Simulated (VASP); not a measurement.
**TlCl: stress against strain**

TlCl (CsCl type, Pm-3m, 29.506 Å³/atom and stress up to 0.04 GPa in the relaxed cell, cube axes along x, y and z) under a strain ε along a cube axis (axis z), the other axes held. PBE in VASP (plane waves, PAW), 480 eV, 8×8×8 Γ-centred mesh, Gaussian smearing 0.05 eV; ions are relaxed, or left where forces stay under 0.02 eV/Å, within the symmetry of each cell. Stress is positive for a compressed cell.

Here s stands for strain and y for stress zz.

| strain (%) | stress zz (GPa) |
|---|---|
| -1.50 | 0.67 |
| -1.00 | 0.46 |
| -0.50 | 0.25 |
| 0.00 | 0.04 |
| 0.50 | -0.16 |
| 1.00 | -0.35 |
| 1.50 | -0.55 |
| 3.00 | ? |

### Question
Using a straight line, estimate the missing y at s = 3.00 from the other rows, showing the fit.

### Answer
Means: s 0, y 0.051. About the means, the sum of products is -2.8450 and the sum of squares of s is 7.0000; the slope is their ratio. Least squares gives y = 0.051 - 0.4064·s. Residuals (row less fit): 0.009, 0.003, -0.004, -0.011, -0.008, 0.005, 0.009; standard error 0.009 (degrees of freedom: 5). The slope gives the elastic constant C11 = 40.6 ± 0.3 GPa (± standard error of the fit, which holds the terms cut off). At the withheld row, y = 0.051 - 0.4064 × 3.0 = -1.168 GPa. The calculation gives -1.10 GPa, 0.068 GPa above the prediction (3.8 % of the range of y in the table). The row lies outside the fitted rows, so this is an extrapolation. From the scatter of the fitted rows alone, a prediction at this place has a standard error of 0.014 GPa, so the miss is 4.9 times that.

A polynomial of degree 2 through the 12 other runs of the series gives -1.10 there, so most of the miss is curvature that the fit leaves out. The two-atom primitive cell keeps its symmetry under strain, so distortions to lower symmetry are not tested. Spin-orbit coupling is left out, which can shift these values for the heavy elements here. Rows are the converged runs of the series near zero and its far end, less any whose ions stayed unrelaxed beside relaxed ones; series whose fitted rows scatter by over a few per cent of the range, as at a crossing or softening among them, aren't shown in this form. Most that stay on the fit to the last digits aren't either.
